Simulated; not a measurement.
Step 2 of the relaxation of Ti vacancy in rock-salt TiC, charge 0: positions (Å) and forces (eV/Å). Calculation: PBE, PAW (plane waves to 420 eV). 4×4×4 shifted k-points, no spin polarisation. The relaxation began from host sites. No random moves were made, so the site's symmetry is held.

```
63
Lattice="8.6661 0.0000 0.0000 0.0000 8.6661 0.0000 0.0000 0.0000 8.6661" Properties=species:S:1:pos:R:3:forces:R:3 pbc="T T T"
Ti     0.0000     2.1532     2.1532    0.0000   -0.0732   -0.0732
Ti     2.1532     0.0000     2.1532   -0.0732    0.0000   -0.0732
Ti     2.1532     2.1532     0.0000   -0.0732   -0.0732    0.0000
C      0.0000     0.0000     2.2113    0.0000    0.0000    0.1565
C      0.0000     2.2113     0.0000    0.0000    0.1565    0.0000
C      2.2113     0.0000     0.0000    0.1565    0.0000    0.0000
C      2.1642     2.1642     2.1642   -0.0498   -0.0498   -0.0498
Ti     0.0000     0.0000     4.3330    0.0000    0.0000    0.0000
Ti     0.0000     2.1532     6.5129    0.0000   -0.0732    0.0732
Ti     2.1532     0.0000     6.5129   -0.0732    0.0000    0.0732
Ti     2.1665     2.1665     4.3330   -0.0404   -0.0404    0.0000
C      0.0000     0.0000     6.4548    0.0000    0.0000   -0.1565
C      0.0000     2.1657     4.3330    0.0000    0.0441    0.0000
C      2.1657     0.0000     4.3330    0.0441    0.0000    0.0000
C      2.1642     2.1642     6.5018   -0.0498   -0.0498    0.0498
Ti     0.0000     4.3330     0.0000    0.0000    0.0000    0.0000
Ti     0.0000     6.5129     2.1532    0.0000    0.0732   -0.0732
Ti     2.1665     4.3330     2.1665   -0.0404    0.0000   -0.0404
Ti     2.1532     6.5129     0.0000   -0.0732    0.0732    0.0000
C      0.0000     4.3330     2.1657    0.0000    0.0000    0.0441
C      0.0000     6.4548     0.0000    0.0000   -0.1565    0.0000
C      2.1657     4.3330     0.0000    0.0441    0.0000    0.0000
C      2.1642     6.5018     2.1642   -0.0498    0.0498   -0.0498
Ti     0.0000     4.3330     4.3330    0.0000    0.0000    0.0000
Ti     0.0000     6.5129     6.5129    0.0000    0.0732    0.0732
Ti     2.1665     4.3330     6.4996   -0.0404    0.0000    0.0404
Ti     2.1665     6.4996     4.3330   -0.0404    0.0404    0.0000
C      0.0000     4.3330     6.5003    0.0000    0.0000   -0.0441
C      0.0000     6.5003     4.3330    0.0000   -0.0441    0.0000
C      2.1667     4.3330     4.3330   -0.0085    0.0000    0.0000
C      2.1642     6.5018     6.5018   -0.0498    0.0498    0.0498
Ti     4.3330     0.0000     0.0000    0.0000    0.0000    0.0000
Ti     4.3330     2.1665     2.1665    0.0000   -0.0404   -0.0404
Ti     6.5129     0.0000     2.1532    0.0732    0.0000   -0.0732
Ti     6.5129     2.1532     0.0000    0.0732   -0.0732    0.0000
C      4.3330     0.0000     2.1657    0.0000    0.0000    0.0441
C      4.3330     2.1657     0.0000    0.0000    0.0441    0.0000
C      6.4548     0.0000     0.0000   -0.1565    0.0000    0.0000
C      6.5018     2.1642     2.1642    0.0498   -0.0498   -0.0498
Ti     4.3330     0.0000     4.3330    0.0000    0.0000    0.0000
Ti     4.3330     2.1665     6.4996    0.0000   -0.0404    0.0404
Ti     6.5129     0.0000     6.5129    0.0732    0.0000    0.0732
Ti     6.4996     2.1665     4.3330    0.0404   -0.0404    0.0000
C      4.3330     0.0000     6.5003    0.0000    0.0000   -0.0441
C      4.3330     2.1667     4.3330    0.0000   -0.0085    0.0000
C      6.5003     0.0000     4.3330   -0.0441    0.0000    0.0000
C      6.5018     2.1642     6.5018    0.0498   -0.0498    0.0498
Ti     4.3330     4.3330     0.0000    0.0000    0.0000    0.0000
Ti     4.3330     6.4996     2.1665    0.0000    0.0404   -0.0404
Ti     6.4996     4.3330     2.1665    0.0404    0.0000   -0.0404
Ti     6.5129     6.5129     0.0000    0.0732    0.0732    0.0000
C      4.3330     4.3330     2.1667    0.0000    0.0000   -0.0085
C      4.3330     6.5003     0.0000    0.0000   -0.0441    0.0000
C      6.5003     4.3330     0.0000   -0.0441    0.0000    0.0000
C      6.5018     6.5018     2.1642    0.0498    0.0498   -0.0498
Ti     4.3330     4.3330     4.3330    0.0000    0.0000    0.0000
Ti     4.3330     6.4996     6.4996    0.0000    0.0404    0.0404
Ti     6.4996     4.3330     6.4996    0.0404    0.0000    0.0404
Ti     6.4996     6.4996     4.3330    0.0404    0.0404    0.0000
C      4.3330     4.3330     6.4993    0.0000    0.0000    0.0085
C      4.3330     6.4993     4.3330    0.0000    0.0085    0.0000
C      6.4993     4.3330     4.3330    0.0085    0.0000    0.0000
C      6.5018     6.5018     6.5018    0.0498    0.0498    0.0498
```

The cell's energy here lies 0.014 eV above the relaxed end, reached after 4 steps.
